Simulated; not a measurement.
Starting geometry of a relaxation of a model of amorphous Si18Pb6O42, as a machine-learned potential (CHGNet) left it. It is a model cell: composition and starting density were chosen by hand, and all elements were melted together.

```
PbO7Si3
1.0
   10.08431     0.00000     0.00000
    0.00000    10.08431     0.00000
    0.00000     0.00000    10.08431
Si Pb O
18 6 42
Direct
  0.38230   0.93582   0.32649
  0.22806   0.81017   0.55193
  0.02842   0.54144   0.10231
  0.66596   0.35763   0.49533
  0.40926   0.75871   0.78150
  0.95866   0.25505   0.09098
  0.90439   0.40428   0.33710
  0.90891   0.93574   0.29176
  0.86539   0.74806   0.16970
  0.69134   0.81891   0.65424
  0.54247   0.16676   0.30325
  0.18971   0.94699   0.78504
  0.15354   0.11423   0.27506
  0.16802   0.35743   0.45513
  0.65539   0.81956   0.34818
  0.99978   0.72485   0.69376
  0.29526   0.53132   0.96720
  0.10656   0.42778   0.74191
  0.95879   0.12478   0.69558
  0.53649   0.14530   0.67118
  0.69479   0.02453   0.98203
  0.39291   0.22411   0.03213
  0.75757   0.37616   0.85152
  0.43892   0.50296   0.31090
  0.27138   0.00874   0.22796
  0.72347   0.29829   0.63756
  0.03033   0.57276   0.73494
  0.98049   0.52374   0.25658
  0.77075   0.45390   0.41160
  0.45851   0.05761   0.40204
  0.20530   0.20718   0.39549
  0.58506   0.09532   0.16533
  0.92060   0.65599   0.05072
  0.86737   0.18062   0.98289
  0.40211   0.44639   0.04862
  0.86923   0.91202   0.12862
  0.10163   0.18657   0.13845
  0.21338   0.95759   0.62090
  0.70472   0.97717   0.67877
  0.01998   0.03995   0.33502
  0.56989   0.76599   0.75471
  0.58724   0.21204   0.87973
  0.07316   0.82781   0.79952
  0.33925   0.89751   0.83778
  0.19389   0.37416   0.61537
  0.17766   0.59114   0.06809
  0.87506   0.28707   0.22762
  0.33227   0.72293   0.64202
  0.00338   0.35128   0.45154
  0.71982   0.71509   0.23675
  0.44153   0.28233   0.25597
  0.07856   0.74717   0.55170
  0.21951   0.43810   0.85783
  0.65748   0.21983   0.40364
  0.99721   0.40164   0.02829
  0.37698   0.65012   0.89395
  0.98177   0.32846   0.76608
  0.23295   0.47338   0.37156
  0.96420   0.78165   0.29765
  0.29093   0.82943   0.40657
  0.76181   0.94611   0.36107
  0.50926   0.84412   0.27798
  0.13648   0.08457   0.83920
  0.52513   0.42777   0.51233
  0.64407   0.76986   0.50253
  0.83848   0.74880   0.68509
```

These are PBE, scalar-relativistic without spin-orbit coupling (plane waves to 420 eV, PAW) values and carry that method's errors. Sampling: the zone centre alone; Fermi-Dirac width 0.02 eV; no spin polarisation. The cell may change its volume and shape.

Neighbours within Si-Si 2.60 Å, Si-Pb 2.83 Å, Si-O 1.92 Å, Pb-Pb 3.21 Å, Pb-O 2.74 Å, O-O 1.58 Å count as bonded. Two cations that share two anions don't count as bonded, nor two that share one unless they lie closer than Si-Si 2.38 Å, Si-Pb 2.75 Å, Pb-Pb 3.12 Å.

Problem. What does the relaxation do?

Solution. The energy falls by 18 meV/atom in 20 steps, and the largest force component goes from 0.36 to 0.026 eV/Å. The calculation finished and met its thresholds. The volume changes by +5.3 %, to 1079.5 Å³ (the energy change holds a step of up to some meV/atom where a fresh plane-wave basis is taken at the new cell). Stress components of up to 0.1 GPa stay. Mean coordination at one set of cut-offs (metal atoms count anions alone where O, N, F or Cl are present): Si 4.00 to 4.00, Pb 3.50 to 3.17, O 2.21 to 2.17.

Problem. How do the atoms move (Å, apart from the cell's own change and a common shift)?

Solution. 
```
atom     dx     dy     dz
----  -----  -----  -----
Pb19   0.10   0.04   0.78
O63    0.13  -0.29   0.42
O35    0.09  -0.12  -0.42
Pb23  -0.34   0.22  -0.19
O26   -0.30   0.24  -0.08
O60   -0.02   0.37   0.15
O34    0.26  -0.13   0.12
O64   -0.22   0.10  -0.19
O38    0.04  -0.03   0.30
O56   -0.02  -0.19  -0.24
O44    0.02  -0.27   0.14
Si12   0.02  -0.20   0.23
O42    0.28  -0.05  -0.05
O57   -0.19   0.16   0.05
O37    0.14   0.15   0.13
Si17   0.01  -0.12  -0.21
O58   -0.07  -0.22  -0.03
Si4   -0.17   0.12  -0.08
O40   -0.06   0.04  -0.20
O53   -0.14   0.03  -0.16
O36   -0.02  -0.20   0.00
O30    0.04   0.18  -0.07
O33    0.03  -0.16   0.12
Si18  -0.16   0.06  -0.10
O46    0.09  -0.17  -0.04
O27   -0.04   0.04  -0.19
O45   -0.17  -0.07  -0.06
Si1    0.03   0.18   0.05
Si2    0.05   0.15   0.09
Pb20   0.15  -0.10  -0.04
O51    0.07   0.04  -0.16
O32    0.17   0.03   0.05
O49   -0.13   0.00  -0.10
O54   -0.05   0.15  -0.02
O62    0.02   0.12   0.09
Si5    0.00  -0.14  -0.05
O59    0.12   0.05  -0.05
O43   -0.03  -0.12   0.06
Si14  -0.10  -0.10  -0.02
Si6    0.10   0.03   0.08
Pb21   0.10   0.07   0.06
O48    0.05   0.09  -0.08
O47   -0.08   0.09  -0.05
Si3    0.04  -0.12   0.03
O55    0.08  -0.08   0.06
O52    0.04   0.11   0.03
O29   -0.11   0.05  -0.04
O50    0.03  -0.01   0.12
Si11   0.03   0.10  -0.06
Pb22   0.10   0.02  -0.06
Si8    0.04  -0.05  -0.10
Si9    0.07  -0.08   0.06
O31   -0.07  -0.06   0.07
O65   -0.03   0.11  -0.01
O41    0.04  -0.09  -0.03
Pb24  -0.07  -0.02  -0.06
O39   -0.05  -0.08   0.02
O25    0.06   0.06   0.04
Si7   -0.06   0.03  -0.05
Si15   0.02   0.04   0.05
O61    0.05  -0.03   0.01
O66   -0.01   0.01  -0.05
Si13   0.02   0.04   0.01
O28    0.00  -0.04   0.00
Si10  -0.01   0.01  -0.03
Si16   0.01  -0.01  -0.03
```
